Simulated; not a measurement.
Subject: the formation energy of BeSi (zinc blende, F-43m) from the elements. Reaction: Si (diamond) + Be (hcp) → BeSi (zinc blende). Negative: the products are lower in energy. The value is per atom of the solid.

BeSi (zinc blende, F-43m), 2 atoms in the cell; this is a structure built by hand that this text hasn't matched to a measured one, k-point mesh 12×12×12 on the run's own vectors.
```
CELL_PARAMETERS angstrom
      0.00000     2.57068     2.57068
      2.57068     0.00000     2.57068
      2.57068     2.57068     0.00000
ATOMIC_POSITIONS crystal
  Be 0.00000 0.00000 0.00000
  Si 0.25000 0.25000 0.25000
```

Si (diamond, Fd-3m), 2 atoms in the cell, k-point mesh 10×10×10 on the run's own vectors. Conventional cell: a = b = c = 5.470 Å, α = β = γ = 90.00°.

Be (hcp, P6₃/mmc), 2 atoms in the cell, k-point mesh 30×30×16 on the run's own vectors. Conventional cell: a = b = 2.264 Å, c = 3.563 Å, α = β = 90.00°, γ = 120.00°.

Computed with an electronic-structure code (plane waves, PAW), the program's default PAW set, cutoff 420 eV. The structures are at rest with PBE. Neutral cells; Fermi-Dirac smearing of at most 0.10 eV in the solids, energies taken to zero width. A dispersion term (D3(BJ), or D4 for r2SCAN) was computed beside these levels and is taken off wherever the name lacks it. Nuclei at rest; no vibrational terms.

Predict the value from PBE.

0.89 eV/atom, for Si (diamond) + Be (hcp) → BeSi (zinc blende).

The program is a quantum-chemistry and plane-wave code.
